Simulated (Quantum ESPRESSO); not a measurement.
**Several settings converged on As (R-3m, 2 atoms in the cell)**

```
As
1.0
    3.69877    -1.88940     0.00000
    3.69877     1.88940     0.00000
    2.73362     0.00000     3.12698
As
2
Direct
  0.23172   0.23172   0.23172
  0.77300   0.77300   0.77300
```

Base method: PBE, PSlibrary ultrasoft (PBE) pseudopotentials (plane waves; Quantum ESPRESSO 7.5).

Base settings: ecutwfc = 30 Ry; ecutrho = 180 Ry; occupations = smearing; smearing = fermi-dirac; degauss = 0.0073499 Ry; potentials = {As: As.pbe-n-rrkjus_psl.1.0.0.UPF}; K_POINTS = automatic 6 6 6 0 0 0; conv_thr = 1e-10 Ry.

The count of work is k-points × plane waves × bands × iterations; it is no time. Core times come from one kind of shared machine, to one figure; runs under 30 s give none.

**The cutoff for other potential files**

Level: DFT, PBE, plane waves, SSSP 1.1.2 efficiency (PBE) pseudopotentials.

In this ladder: pseudopotentials = {As: As.pbe-n-rrkjus_psl.0.2.UPF}. Moved along: ecutrho.

The second cell is the first with its lattice scaled by 0.98.

The mesh stays at the base's, so the ladder's end is converged at best in this setting alone.

Only quantities that move along the ladder and can be compared are tabulated.

```tsv
ecutwfc	free energy less the last step's (meV/atom)	energy of the compressed cell less the first (meV/atom)	pressure (GPa)	largest difference of a force vector from the last step's (eV/Å)	count of work / last
16 Ry	36.00	30.74	0.93	0.034	0.11
19 Ry	23.49	29.34	0.88	0.014	0.14
24 Ry	11.39	27.66	0.82	0.008	0.21
30 Ry	4.62	26.79	0.85	0.005	0.28
35 Ry	2.20	26.60	0.85	0.002	0.36
42 Ry	0.84	26.42	0.88	0.001	0.47
52 Ry	0.45	26.39	0.88	0.000	0.64
70 Ry	0.00	26.36	0.88	0.000	1.0
```

Coarsest ecutwfc that holds the free energy within 2 meV/atom of the last step, with all finer ones: 42 Ry; the step before is off by 2.2 meV/atom.

Coarsest ecutwfc that holds the forces within 0.01 eV/Å of the last step, with all finer ones: 24 Ry, at 0.21 of the last step's count of work; the step before is off by 0.014 eV/Å.

The energy difference between the two cells stays within 1 meV/atom of the last step's from 30 Ry on, the total only from 42 Ry on: much of the error is common to both cells and cancels.

**The relaxed cell against the cutoff**

On As (R-3m, 2 atoms in the cell): atoms on their sites.

In this ladder: calculation = vc-relax; tprnfor = default; tstress = default. Moved along: ecutrho.

The mesh stays at the base's, so the ladder's end is converged at best in this setting alone.

Only quantities that move along the ladder and can be compared are tabulated.

| ecutwfc | relaxed volume (Å³/atom) | relaxation steps | core time / last (rough) |
|---|---|---|---|
| 15 Ry | 22.419 | 6 | – |
| 18 Ry | 22.468 | 5 | – |
| 21 Ry | 22.458 | 5 | – |
| 26 Ry | 22.461 | 5 | – |
| 30 Ry | 22.480 | 10 | 0.4 |
| 36 Ry | 22.489 | 10 | 0.5 |
| 45 Ry | 22.508 | 10 | 0.7 |
| 60 Ry | 22.509 | 10 | 1 |

Each relaxation stops at the default pressure threshold, which in so soft a crystal can leave the volume off by as much as most neighbouring rows differ. The rows therefore don't settle which cutoff is enough for the volume.

At the lowest cutoff the cell relaxes to a volume 0.4 % smaller than at the highest.

On the base run: the starting cell has typed, rounded lattice constants, without a prior relaxation at this level. Its lattice was rescaled by up to half a per cent. One atom was moved a little off its site on purpose.
